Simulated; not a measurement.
Step by step: surface energy of the Na(110) slab, the mean of its two faces

Subject: the surface energy of the Na(110) slab, the mean of its two faces. Reaction: 9 Na (bcc) → cell A.

A: a slab of Na (bcc, Im-3m) cut along (110), 9 atoms, oblique cell of 4.20 × 3.64 Å (12.5 Å²), symmetry Cmmm within 0.02 Å, 23.7 Å thick under 16 Å of vacuum, in-plane vectors held at the crystal's; planes from bottom to top: Na × 9; all atoms within 0.5 Å of the crystal's sites, in a cell too small to show a reconstruction; spin state with PBE: run without spin.

Setting: static, neutral cells (PAW) whose structures rest at the PBE level. The program runs with its default PAW set. Other levels take these structures. The lattices are those relaxed with PBE, so at other levels the solids can be strained, which adds to the spread. The D4 dispersion term computed beside r2SCAN is taken off; LDA was run without one.

Total energies of the cells in eV, at zero smearing width. They compare only within one column; the weights balance every element.

| cell | atoms | weight | r2SCAN | LDA |
|---|---|---|---|---|
| A: Na(110) slab | 9 | +1 | -13397.16395 | -13199.01061 |
| Na (bcc) | 1 | −9 | -1488.61328 | -1466.59672 |

r2SCAN: (-13397.16395) − 9 × (-1488.61328) = 0.3556 eV; dividing by 2 × 12.468 Å² and converting at 16.022 J/m² per eV/Å² gives 0.23 J/m².

LDA: (-13199.01061) − 9 × (-1466.59672) = 0.3599 eV; dividing by 2 × 12.468 Å² and converting at 16.022 J/m² per eV/Å² gives 0.23 J/m².
